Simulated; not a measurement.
A zone-centre phonon calculation of KTlO2 (R-3m, 4 atoms in the cell) with the program.

Level of theory: LDA (PW92), default PAW files made with PBE (plane waves).

```
KTlO2
1.0
    1.71813     0.99196     6.07173
   -1.71813     0.99196     6.07173
    0.00000    -1.98392     6.07173
K Tl O
1 1 2
Direct
  0.50000   0.50000   0.50000
  0.00000   0.00000   0.00000
  0.73208   0.73208   0.73208
  0.26792   0.26792   0.26792
```

Reference input (self-consistent single point, DFT, LDA (PW92), plane waves, default PAW files made with PBE): basis.ecutwfc = 30.9 Ry; kpoints.mp_grid.grid = 8 8 8; hamiltonian.xc = lda; hamiltonian.pseudopotentials = {kind: paw} (the program's default PAW files); scf.occupations.method = fermi_dirac; scf.occupations.width = 0.0015 Ry. This run's input differs from it in these lines:

Input:
```diff
@@ -14,3 +14,3 @@
   mp_grid:
-    grid: [8, 8, 8]
+    grid: [7, 7, 7]
 hamiltonian:
@@ -21,8 +21,7 @@
   occupations:
-    method: fermi_dirac
-    width: 0.0015 Ry
-output:
-  forces: true
-  eigenvalues: true
-  stress: true
+    method: fixed
+phonons:
+  method: dfpt
+  dielectric: true
+  rigid_motions: translations
```

The program printed (abridged):

```
SCF iter   1: F=—  HF=-13752.873443 eV  |F-HF|=—  |Δ(HF+E_count)|=         —  Δρ=1.74e-2  dr2=1.76e-1  ethr=1.77e-3  ⟨swp⟩=5.0  Hψ=9567  notcnv=0  defer=196
all-band conjugate gradients solve this SCF's bands
preconditioner: auto → none
SCF iter   2: F=—  HF=-13752.847924 eV  |F-HF|=—  |Δ(HF+E_count)|=   2.55e-2  Δρ=1.32e-2  dr2=8.30e-2  ethr=5.18e-4  ⟨swp⟩=2.0  Hψ=4699  notcnv=0  defer=200
   [... lines left out ...]
SCF iter   5: F=—  HF=-13752.825574 eV  |F-HF|=—  |Δ(HF+E_count)|=   4.60e-5  Δρ=1.19e-4  dr2=4.27e-6  ethr=3.51e-7  ⟨swp⟩=2.0  Hψ=3694  notcnv=0  defer=12
SCF iter   6: F=—  HF=-13752.825573 eV  |F-HF|=—  |Δ(HF+E_count)|=   9.78e-7  Δρ=1.87e-5  dr2=8.92e-8  ethr=1.26e-8  ⟨swp⟩=2.8  Hψ=3761  notcnv=0
SCF iter   7: F=—  HF=-13752.825517 eV  |F-HF|=—  |Δ(HF+E_count)|=   5.60e-5  Δρ=2.11e-6  dr2=1.96e-9  ethr=2.62e-10  ⟨swp⟩=2.5  Hψ=3765  notcnv=0
SCF iter   8: F=-13752.825517 eV  HF=-13752.825517 eV  |F-HF|=1.82e-11  |Δ(HF+E_count)|=  4.46e-10  Δρ=4.56e-7  dr2=5.42e-11  ethr=1.00e-12  ⟨swp⟩=6.9  Hψ=12156  notcnv=0
SCF 1 converged in 8 iterations: F = -13752.825517 eV  dr2 = 5.42e-11
DFPT response loops at Γ: preconditioner auto → Resta (q_TF=auto, 2.468 Å⁻¹)  ε∞=8.0 (no band partly filled) …
── the response to a field inside a basis, on 10×10×10 k-points: an SCF that follows is theirs, and a resumed run solves both again ──
Crystal: 4 atoms, lattice volume = 62.089 Å³
Bands: 18, of which v1, the nominal top of the filled ones, is band 17 counted from 1 (16 counted from 0)
k-points: 110 of 1000
Initial density: handed on by an earlier stage of this run
Initial wavefunctions: pseudopotential atomic-orbital guess (no wavefunctions were taken with the density)
Eigensolver: Dense (110 Hₖ)
   [... lines left out ...]
WARN: field response: ε∞ stands inside a basis, on 10×10×10 points …
Free energy (F): -13752.825517 eV
Fermi energy:    7.324317 eV
   [... lines left out ...]
        174.74      1             2.4951
   [... 5 lines left out ...]
  optical modes at Γ + LO–TO along q̂ = [0.0000, 0.0000, 1.0000]:
      ω (cm⁻¹)  modes    IR ((D/Å)²/amu)
         98.70      2             0.0000
        202.70      1             0.5257
        226.65      2             0.0000
        250.29      2            38.6166
        412.62      1             0.0000
        420.83      1             9.3200
```

The ground-state SCF converged in 8 iterations. 

Summary of the result:
* **Free energy E − TS (on the zero of these files)**: -13752.8255 eV
* **Top of the valence band (on the code's own zero)**: 7.32 eV
* **Gap on the k-point mesh**: 0.93 eV
* **Zone-centre frequencies (cm⁻¹; negative means imaginary)**: 0, 0, 0, 99, 99, 175, 227, 227, 250, 250, 318, 413
* **ε∞, from the field response on 10×10×10 k-points (xx, yy, zz)**: 5.57, 5.57, 3.90
* **Born charges, from the same field response (mean of the diagonal, e)**: K 1.25, Tl 3.09, O -2.17, O -2.17

The starting cell comes from a database of computed structures (which also holds hypothetical and non-ambient phases and stackings), without a prior relaxation at this level. Its lattice was rescaled by up to half a per cent. Spin-orbit coupling is off. The frequencies listed for the zone centre hold no LO-TO term.

Cost on one core of a shared machine: roughly 4 min.
